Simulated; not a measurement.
Take KBr in the rock salt structure (space group Fm-3m, No. 225; a = 6.549 Å) as the base. Axes: x, y, z lie along the cube axes.

All numbers come from PBEsol, PAW, 420 eV (spin-orbit coupling left out).

For the base:

The shortest interatomic distance comes out as 3.275 Å and the valley order is Γ 4.34 eV; X along ⟨100⟩ 5.72 eV.

One thing is altered: tensile biaxial strain of 2.00 % in the plane normal to [001], as in epitaxy on a mismatched substrate; the out-of-plane cell vector and the atoms relax.

Estimate the effect on the shortest interatomic distance.

The shortest interatomic distance falls by 0.0163 Å to 3.258 Å.

What happens to the out-of-plane strain?

The out-of-plane strain comes out as -0.50 %.

Estimate the effect on the in-plane stress.

The mean in-plane stress (compression positive) comes out as -0.7 GPa.

What does the calculation give for the valley order after the change?

The valley order (the lowest conduction-band minima on the path, energy above the VBM, named in the base's zone) becomes Γ 4.25 eV; X along [001] 5.74 eV (base: Γ 4.34 eV; X along ⟨100⟩ 5.72 eV).

The levels and masses belong to the bands next to the band gap. No phonon test of stability was made.
